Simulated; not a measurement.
A 64-atom cell of (Ga,In)As started in the zinc blende structure, site fractions Ga 0.750, In 0.250, short-range order -0.06 among the nearest mixed sites of the first mixed sublattice (0 is random, a negative value favours unlike neighbours), space group P1 at the end. The mixed sublattice has 32 sites.

The mixing enthalpy is taken against the end members in the zinc blende type, relaxed in the same cell and mesh.

Level of theory: PBE (plane waves to 420 eV, PAW). Spin–orbit coupling is left out; PBE gaps are too small against experiment. Its k-point mesh 2×2×2 shifted by 0.5, 0.5, 0.5, Fermi–Dirac width 0.01 eV.

```csv
cell,energy at zero smearing (eV)
GaAs,-276475.429
InAs,-334542.910
Ga3InAs4,-290991.578
```

Task: Work out the mixing enthalpy per mixed site and the interaction parameter Ω of a regular solution.

Result: With x = 8/32 of the second end member, ΔH = [-290991.578 − 24/32 × (-276475.429) − 8/32 × (-334542.910)] / 32 = 22.5 meV against the separate end members. Ω = ΔH / x(1 − x) = 120 meV, which puts the top of the miscibility gap of this model at Ω / 2k = 700 K.
